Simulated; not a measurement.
Relaxation of the outer planes of the (110) surface of CoAl in its 1x1 cell (cut with top plane Al + Co, bottom plane Al + Co), outermost plane spacing 2.02 Å in the ideal cut.

Computed with PBE (plane waves to 420 eV, PAW).

Model: 10-atom slab, Al5Co5, 8.1 Å thick at the start (thin: gaps and levels are the slab's own), 13x9x1 mesh, Fermi-Dirac 0.1 eV, dipole correction, all atoms relaxed; start symmetry kept, larger cells not searched; no spin (magnetic order not tried), no spin-orbit, no U.

```json
[
 {"plane": "1", "atoms": "Co + Al", "bulk spacing to the next (Å)": "2.017", "relaxed spacing (Å)": "(withheld)", "change (%)": "(withheld)", "rumpling (Å)": "(withheld)"}
]
```

Question: Some entries are withheld; supply them.

Answer: 
- 1, relaxed spacing (Å): 2.035
- 1, change (%): 0.9
- 1, rumpling (Å): 0.18 (Al outermost)
